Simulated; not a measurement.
Starting structure for the (0001) surface of wurtzite ZnO, Zn-terminated, 2x2 with 2 F on 4 top atoms (bottom of the slab: 2 H on 4 bottom sites).

```xyz
44
Lattice="6.5590 0.0000 0.0000 -3.2795 5.6802 0.0000 0.0000 0.0000 30.5000" Properties=species:S:1:pos:R:3 pbc="T T T"
O      1.6397     0.9467     9.2561
O      4.9192     0.9467     9.2561
O      0.0000     3.7868     9.2561
O      3.2795     3.7868     9.2561
Zn     0.0000     1.8934     9.8963
Zn     3.2795     1.8934     9.8963
Zn    -1.6397     4.7335     9.8963
Zn     1.6397     4.7335     9.8963
O      0.0000     1.8934    11.9030
O      3.2795     1.8934    11.9030
O     -1.6397     4.7335    11.9030
O      1.6397     4.7335    11.9030
Zn     1.6397     0.9467    12.5432
Zn     4.9192     0.9467    12.5432
Zn     0.0000     3.7868    12.5432
Zn     3.2795     3.7868    12.5432
O      1.6397     0.9467    14.5499
O      4.9192     0.9467    14.5499
O      0.0000     3.7868    14.5499
O      3.2795     3.7868    14.5499
Zn     0.0000     1.8934    15.1901
Zn     3.2795     1.8934    15.1901
Zn    -1.6397     4.7335    15.1901
Zn     1.6397     4.7335    15.1901
O      0.0000     1.8934    17.1968
O      3.2795     1.8934    17.1968
O     -1.6397     4.7335    17.1968
O      1.6397     4.7335    17.1968
Zn     1.6397     0.9467    17.8370
Zn     4.9192     0.9467    17.8370
Zn     0.0000     3.7868    17.8370
Zn     3.2795     3.7868    17.8370
O      1.6397     0.9467    19.8437
O      4.9192     0.9467    19.8437
O      0.0000     3.7868    19.8437
O      3.2795     3.7868    19.8437
Zn     0.0000     1.8934    20.4839
Zn     3.2795     1.8934    20.4839
Zn    -1.6397     4.7335    20.4839
Zn     1.6397     4.7335    20.4839
H      1.6397     0.9467     8.2261
H      3.2795     3.7868     8.2261
F      0.0000     1.8934    22.2739
F      3.2795     1.8934    22.2739
```

Level of theory: PBE (plane waves to 420 eV, PAW).

Model: 44-atom slab, 14.0 Å thick at the start with caps and adatoms, 4x4x1 mesh, Fermi-Dirac 0.025 eV, dipole correction, 8 atoms held, the rest relaxed; no symmetry held; no spin, no spin-orbit, no U. Held atoms (counted from 1): 9, 10, 11, 12, 13, 14, 15, 16.

Which atoms move most when this structure relaxes, how far, and what energy is gained?

the energy falls by 2.33 eV. It is one candidate, not shown to be the stable structure of the face. Moves over a fifth of the largest (Å, atoms counted from 1):

| atom | Δx | Δy | Δz |
|---|---|---|---|
| F43 | 0.00 | -1.68 | -0.55 |
| F44 | 0.00 | -1.68 | -0.55 |

Path of the relaxation:

```csv
step,E − E_final (eV)
1,2.332
4,1.367
8,1.287
11,0.972
14,0.503
17,0.339
21,0.020
24,0.000
```
